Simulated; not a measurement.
A run: LaCo2B2; PBEsol, PAW, 420 eV (spin-orbit coupling left out).

Input:

Input:
```yaml
crystal:
  lattice:
    - [-1.7789385605, 1.7789385605, 5.0652385373]
    - [1.7789385605, -1.7789385605, 5.0652385373]
    - [1.7789385605, 1.7789385605, -5.0652385373]
  atoms:
    - { symbol: La, position: [0, 0, 0] }
    - { symbol: Co, position: [0.75, 0.25, 0.5] }
    - { symbol: Co, position: [0.25, 0.75, 0.5] }
    - { symbol: B, position: [0.6661588437, 0.6661588437, 0] }
    - { symbol: B, position: [0.3338411563, 0.3338411563, 0] }
basis: { ecutwfc: 420, ecutrho_ratio: 4, xc_grid: 2, fft_grid_basis: typed }
kpoints: { mp_grid: { grid: [16, 16, 16] } }
hamiltonian:
  xc: pbesol
  dispersion: none
  pseudopotentials: { kind: paw }
scf: { occupations: { method: fermi_dirac, width: 0.05 }, convergence: { dr2_threshold: 0.0000000005 } }
output: { forces: true, stress: true }
```

Output (explanatory and most iteration lines left out):

```
Pseudopotential: La, paw, valence charge 11
Pseudopotential: Co, paw, valence charge 17
Pseudopotential: B, paw, valence charge 3
Crystal: 5 atoms, lattice volume = 64.118 Å³
Basis set: ecut = 420 eV, 1265 PW (Γ), exchange–correlation on 80×80×80 points (8 copies of the dense FFT grid, shifted against one another)
Bands: 31, of which v1, the nominal top of the filled ones, is band 26 counted from 1 (25 counted from 0)
Symmetry: 16 space group operations
Space group: I4/mmm (ITA 139), of the structure as read, at distance tolerance 4.0e-5 Å
k-points: 349 of 4096
Functional: x = pbesol(κ = 0.804, μ = 0.12345679012345678), c = pbesol(β = 0.046)
SCF iter   1: F=—  HF=-16655.206938 eV  |F-HF|=—  |Δ(HF+E_count)|=         —  Δρ=1.56e-2  dr2=9.61e-2  ethr=1.77e-3  ⟨swp⟩=4.2  Hψ=43295  notcnv=0
SCF iter   2: F=—  HF=-16655.193539 eV  |F-HF|=—  |Δ(HF+E_count)|=   1.34e-2  Δρ=3.00e-3  dr2=4.80e-3  ethr=1.89e-4  ⟨swp⟩=2.2  Hψ=21481  notcnv=0  defer=18
SCF 1 converged in 9 iterations: F = -16655.192010 eV  dr2 = 1.81e-10
SCF converged after 9 iterations
Free energy (F): -16655.192010 eV
Internal energy: -16655.174147 eV  (E = F + TS)
E sigma→0 (E₀):  -16655.183078 eV
Entropy (-TS):   -0.017863 eV (-3.573 meV/atom)
Fermi energy:    14.690258 eV
--- Forces (eV/Å), atoms counted from 1 ---
  atom   1  La    -0.00000000     0.00000000     0.00000000
  atom   2  Co     0.00000000     0.00000000     0.00000000
  atom   3  Co     0.00000000     0.00000000     0.00000000
  atom   4  B      0.00000000    -0.00000000    -0.00171707
  atom   5  B      0.00000000    -0.00000000     0.00171707
--- Stress (GPa, compression-positive) ---
        0.008898       0.000000      -0.000000
        0.000000       0.008898      -0.000000
       -0.000000      -0.000000       0.009077
  P = ⅓ Tr σ = 0.0090 GPa (0.090 kbar)
```

Whether these cells are dynamically stable was not tested. Seeded moments were not kept for the base. The final runs are not spin-polarised. An odd electron count without spin: LaCo2B2. The cell is LaCo2B2 (space group I4/mmm, No. 139; non-magnetic).
